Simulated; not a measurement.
TiS2 (1×1) on TiSe2 (1×1), started at parallel, no shift (TiSe2 octahedral (1T); TiS2 octahedral (1T); facing atoms over hollows or bridges; layers strained to one cell)

All values below come from PBE+D3(BJ) (plane waves to 420 eV, PAW). Spin–orbit coupling is left out; the runs are not spin-polarised. Its k-point mesh 15×15×1, Fermi–Dirac width 0.05 eV. A dipole correction is on.

* **gap between facing atomic planes**: 2.77 Å
* **step of the vacuum level across the stack (top less bottom)**: +0.37 eV
* **in-plane strain of TiS2 against the same sheet relaxed alone**: +3.3 %
* **interaction energy of the frozen layers**: -31.9 meV/Å²
* **interaction energy without the D3 term at this geometry**: +3.6 meV/Å²
* **work functions of the lower and upper faces**: 5.38 and 5.75 eV

```xyz
6
Lattice="3.4830 0.0000 0.0000 -1.7415 3.0163 0.0000 0.0000 0.0000 27.0600" Properties=species:S:1:pos:R:3 pbc="T T T"
Se     1.7415     1.0054     9.1703
Ti     0.0000     0.0000    10.7439
Se     0.0000     2.0109    12.2919
S      1.7415     1.0054    15.0607
Ti     0.0000     0.0000    16.4462
S      0.0000     2.0109    17.8269
```
